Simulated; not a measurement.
rocksalt TlBr (Fm-3m) under uniaxial stress along [110]

Cell and atoms are relaxed with PBEsol to each stress (compression positive); bands and masses by PBEsol with spin-orbit coupling, rigid bands (plane waves, PAW). Strains are changes of length against the unloaded cell.

```cif
data_BrTl
_chemical_formula_sum 'Tl1 Br1'
_space_group_name_H-M_alt 'P 1'
_space_group_IT_number 1
_cell_length_a 4.63857
_cell_length_b 4.63857
_cell_length_c 4.63857
_cell_angle_alpha 60.000
_cell_angle_beta 60.000
_cell_angle_gamma 60.000
loop_
_space_group_symop_operation_xyz
  'x, y, z'
loop_
_atom_site_label
_atom_site_type_symbol
_atom_site_fract_x
_atom_site_fract_y
_atom_site_fract_z
_atom_site_occupancy
Tl1 Tl 0.00000 0.00000 0.00000 1
Br1 Br 0.50000 0.50000 0.50000 1
```

| stress (GPa) | strain [110] (%) | strain [1−10] (%) | strain [00−1] (%) | gap (eV) | mean mₑ* |
|---|---|---|---|---|---|
| -2.00 | 14.76 | -10.82 | -1.34 | 1.159 | 0.32 |
| -1.00 | 8.20 | -6.41 | -0.54 | 1.330 | 0.31 |
| 0 | 0 | 0 | 0 | 1.600 | 0.30 |
| 1.00 | -9.39 | 7.38 | -0.10 | 1.113 | 0.29 |
| 2.00 | -16.14 | 12.41 | -0.58 | 0.745 | 0.27 |

[110] is the direction of the load. Masses are conductivity masses at 300 K in electron masses, harmonic means over x, y and z.

Question: From the two loads next to zero, find the Young modulus and the ratio of transverse to axial strain, taking [1−10].

Answer: Between -1.00 and 1.00 GPa the strain along [110] changes by -17.59 % and that along [1−10] by 13.79 %. The modulus is 2.00/0.1759 = 11.4 GPa and the ratio of the strains 0.78 (PBEsol, atoms relaxed).

Question: Is the response still linear at the largest tension?

Answer: The modulus predicts 17.59 % at -2.00 GPa; the table has 14.76 %, so the crystal is stiffer there.

Question: How fast does the gap move on either side of zero load?

Answer: Under tension, (1.330 − 1.600) eV over -1.00 GPa = 270 meV/GPa, or about -3.3 eV per unit strain; under compression, (1.113 − 1.600) eV over 1.00 GPa = -487 meV/GPa, or about 5.2 eV per unit strain. The two slopes part by 757 meV/GPa; gaps are resolved to about 0.01 eV, which allows 20 meV/GPa, so they differ, even in sign: the gap has a turning point near zero load.

Masses are those of dilute carriers in rigid bands with one relaxation time, without polarons. Third decimals of gaps are kept for the arithmetic. Every relaxation keeps the rocksalt phase (space group Immm under this load), so a transition, a distortion that breaks the symmetry or fracture can't show.

TlBr (Fm-3m) is not the form stable at room temperature and pressure; it is a metastable, high-pressure, high- or low-temperature or hypothetical form.
